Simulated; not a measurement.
For fluorite HgF2, LDA (PAW) gives:

* **lattice parameter a**: 5.453 Å
* **bulk modulus B0**: 119 GPa
* **cohesive energy**: 3.04 eV/atom
* **band gap at the measured cell**: 0.69 eV

Problem. What does PBE0 (PAW) give for the same quantities?

Solution. 
- lattice constant a: 5.562 Å (goes up by 2.0 %)
- bulk modulus: 101 GPa (decreases by 15 %)
- cohesive energy: 2.09 eV/atom (decreases by 0.95 eV/atom)
- band gap at the measured cell: 3.64 eV (goes up by 2.95 eV)

Changes are worked out from the printed values.

Unless a cell is named, each level is at its own relaxed cell (LDA 13.51, PBE0 14.34 Å³/atom).

Levels without +SOC leave out spin–orbit coupling, which shifts energies and cells of such heavy elements.

Spin–orbit coupling is included only where a level's name says +SOC; with heavier elements it mostly lowers gaps and can invert bands. Density-functional gaps are differences of (generalised) Kohn–Sham levels.

The program's density-functional and Hartree–Fock values are scalar-relativistic unless marked +SOC, with PAW data made under PBE.
